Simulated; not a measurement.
rock salt GaN, (001) cell, strained to TiC (GaN held in this type, which need not be the stable form; held in plane at the lattice of TiC): strain +1.52 and +1.52 % in plane, -1.44 % along the normal after relaxing.

```xyz
4
Lattice="3.0641 0.0000 0.0000 0.0000 3.0641 0.0000 0.0000 0.0000 4.2066" Properties=species:S:1:pos:R:3 pbc="T T T"
Ga     0.0000     0.0000     0.0000
N      1.5320     1.5320     0.0000
Ga     1.5320     1.5320     2.1033
N      0.0000     0.0000     2.1033
```

Levels used, each named beside its values: PBE (plane waves to 420 eV, PAW); HSE06 (plane waves to 420 eV, PAW). Geometries and values that name no level are of the first. Scalar-relativistic, without spin–orbit coupling; PBE gaps are too small against experiment. Its k-point mesh 10×10×7, Fermi–Dirac width 0.01 eV. HSE06 ran on meshes of its own (7×7×5); its edges and gaps are taken over the mesh and over extra points off it, mostly where PBE has its edges.

All levels ran on one geometry.

```
level     mesh  gap (eV)  valence edge over the mean potential (eV)  conduction edge (eV)
-----  -------  --------  -----------------------------------------  --------------------
PBE    10×10×7      0.13                                       6.30                  6.43
HSE06    7×7×5      1.33                                       5.56                  6.89
```
